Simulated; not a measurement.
Gd2O3: pressure series

Base system: Gd₂O₃ (space group P-3m1, No. 164; a = 3.7022 Å, c = 5.8348 Å; ferromagnetic; a cell from a computed database, its experimental status unchecked).

Cell and atoms are relaxed at each pressure.

Calculations: PBEsol (PAW; 420 eV plane waves; scalar-relativistic without spin-orbit coupling), earlier PAW set.

```tsv
variant	gap character	largest site moment	band gap	shortest interatomic distance
base	direct at Γ	6.76 μB	2.97 eV	2.227 Å
pressure −2 GPa	direct at Γ	6.76 μB	2.94 eV	2.234 Å
pressure −1 GPa	direct at Γ	6.76 μB	2.96 eV	2.230 Å
pressure 0.9 GPa	direct at Γ	6.76 μB	2.99 eV	2.224 Å
pressure 2.1 GPa	direct at Γ	6.75 μB	3.00 eV	2.220 Å
pressure 4.5 GPa	direct at Γ	6.75 μB	3.03 eV	2.212 Å
pressure 9 GPa	direct at Γ	6.74 μB	3.08 eV	?
pressure 22.5 GPa	indirect, H–A (53 % along) → M	6.72 μB	3.05 eV	?
```

Problem. Fill in the withheld entries from the trend.

Solution. 
- pressure 9 GPa, shortest interatomic distance: 2.200 Å
- pressure 22.5 GPa, shortest interatomic distance: 2.171 Å

Other magnetic orders, which the real material may have, were not ruled out. The state of the 4f shell was not checked for lower solutions. Load acts through the strain it causes; cell and atoms are relaxed under it. No phonon test of stability was made. No other phases were tried under pressure. A gap here joins edges of opposite spin (a spin-flip gap).
